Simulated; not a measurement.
Take W in the bcc (W type) structure (space group Im-3m, No. 229; a = 3.184 Å) as the base. Axes: x, y, z lie along the cube axes.

Method: PBE, spin-orbit coupling left out.

Base values:

```
Item                             Value
-----------------------------  -------
Band gap                          zero
Shortest interatomic distance  2.757 Å
Pressure                       0.0 GPa
```

One thing is altered: tensor shear ε_xz = +0.86 % (engineering shear γ = 0.0172), atoms relaxed at fixed cell.

### Question
How does this affect the energy relative to the base, band gap, shortest interatomic distance and pressure?

### Answer
The energy increases by 2.2 meV/atom; the band gap stays zero; the shortest interatomic distance shrinks by 0.016 Å (2.757 Å → 2.741 Å); the pressure (mean of the normal stresses, compression positive) is nearly the same (0.0 GPa against 0.1 GPa).

Without a gap, meshes like the base's 20×20×20 leave anisotropic stresses uncertain by several tenths of a GPa, and small strain energies with them. The cells carry an imposed strain or load. No phonon test of stability was made. All final runs are without spin polarisation.
